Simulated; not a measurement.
Consider HgS in the zinc blende structure (space group F-43m, No. 216; a = 5.992 Å). Axes: x, y, z lie along the cube axes.

Level of theory: Kohn–Sham DFT with the PBE functional, run with PAW and 420 eV plane waves, no spin-orbit coupling.

Before the change:

```
Property                          Value
-----------------------------  --------
Pressure                        0.0 GPa
Shortest interatomic distance  259.4 pm
Band gap                           zero
```

Now apply this change: biaxial strain −2.00 %, plane normal [001], relaxed out of plane (Cartesian); in-plane vectors clamped, the third vector and the atoms free.

### Question
How does this affect the pressure?

### Answer
The pressure (mean of the normal stresses, compression positive) goes from zero to 0.6 GPa.

### Question
What does the calculation give for the energy relative to the base after the change?

### Answer
The energy increases by 2.8 meV/atom.

### Question
What does the calculation give for the shortest interatomic distance after the change?

### Answer
The shortest interatomic distance shrinks by 0.9 pm, from 259.4 pm to 258.5 pm.

### Question
What does the calculation give for the band gap after the change?

### Answer
The band gap is still zero.

A case with no gap was solved on a k-mesh chosen for an insulator, which is coarse for it. Spin-orbit coupling, missing from the scalar runs, can matter with Hg. No phonon test of stability was made. All final runs are without spin polarisation. A zero or small gap of HgS can be the functional's error rather than a property of the material.
